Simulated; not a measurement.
Take SiC (space group Pnma, No. 62; a = 5.814 Å, b = 3.125 Å, c = 5.189 Å) as the base.

All numbers come from DFT with PBEsol, PAW potentials and a 420 eV plane-wave cutoff, without spin-orbit coupling.

Base values:

| Item | Value |
|---|---|
| Gap character | indirect, Γ → U |

Modification: 0.660 holes added to each cell, a density of 7.0×10^21 cm⁻³, with a uniform compensating background at fixed cell and a 300 K Fermi–Dirac width.

Problem. Predict the new gap character (between the host's valence and conduction bands, with the valence maximum taken as the highest point on a Γ-centred 8×15×9 k-mesh), Fermi level from band edge and largest internal atomic displacement.

Solution. The gap character changes from indirect, Γ → U to indirect, k = (0.125, 0.067, 0) in the run's primitive reciprocal basis → U; the Fermi level relative to the doped band's edge (positive inside the band; to 0.05 eV) amounts to +0.50 eV; the largest internal atomic displacement is 0.017 Å.

Charged cell with a jellium background: band edges are those of the host's band count, and energies are not comparable with the neutral cell. The doped cell is a metal, with its Fermi level inside the valence band, so the gap named here separates bands and not filled from empty states. The position of its valence maximum is only as fine as the k-mesh. Each relaxation kept the symmetry of its starting cell; stability was not tested. SiC in this structure type is a model phase that may not exist. This is not the ambient-pressure structure of SiC.
